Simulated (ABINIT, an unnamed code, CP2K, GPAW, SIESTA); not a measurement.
Code comparison for BPO4 (I-4, 6 atoms in the cell)

Band-structure calculation.

```xyz
6
Lattice="-2.1300 2.1300 3.2626 2.1300 -2.1300 3.2626 2.1300 2.1300 -3.2626" Properties=species:S:1:pos:R:3 pbc="T T T"
B      2.1300     0.0000     1.6313
P      0.0000     0.0000     0.0000
O      1.0997     0.5907     0.8266
O      0.5907     3.1603    -0.8266
O      1.0303     1.5393     4.0892
O      1.5393    -1.0303     2.4360
```

Shared settings, as the unnamed code writes them: kpoints.mp_grid.grid = 6 6 6; scf.occupations.method = fixed. Potentials and cutoffs stand in the table.

```json
[
 {"code": "ABINIT", "model": "PBEsol, norm-conserving pseudopotentials (PseudoDojo nc-sr-04 PBEsol standard)", "gap along the path (eV)": "8.06", "smallest direct gap (eV)": "8.27", "cutoff": "42 Ha"},
 {"code": "SIESTA", "model": "GGA PBEsol, numerical atomic orbitals DZP, PseudoDojo PBEsol standard norm-conserving potentials (rewritten from UPF to PSML)", "gap along the path (eV)": "8.62", "smallest direct gap (eV)": "8.82", "cutoff": "grid 400 Ry"},
 {"code": "unnamed code", "model": "PBEsol, PAW files made with PBE", "gap along the path (eV)": "8.00", "smallest direct gap (eV)": "8.22", "cutoff": "default"},
 {"code": "CP2K", "model": "PBEsol, GPW, DZVP-MOLOPT-SR-GTH basis, GTH-PBE potentials (GTH_POTENTIALS)", "gap along the path (eV)": "8.47", "smallest direct gap (eV)": "8.69", "cutoff": "grid 450 Ry"},
 {"code": "GPAW", "model": "PBEsol, GPAW PAW datasets PBEsol (made by gpaw-setup)", "gap along the path (eV)": "8.05", "smallest direct gap (eV)": "8.27", "cutoff": "950 eV"}
]
```

The spread over the programs that give each value: gap along the path within 0.62 eV; smallest direct gap within 0.60 eV.

SIESTA and CP2K use small atom-centred bases, whose incompleteness enters pressures, forces and empty levels differently from a plane-wave cutoff.

In the gap along the path, CP2K and SIESTA stand apart from the plane-wave programs.

The starting cell comes from a database of computed structures (which also holds hypothetical and non-ambient phases and stackings), without a prior relaxation at this level. Its lattice was rescaled by a random factor within 2.5 % of one.

Left out of this page: Quantum ESPRESSO and FLEUR (not drawn, or without a comparable value).

Keys are those of the unnamed code.
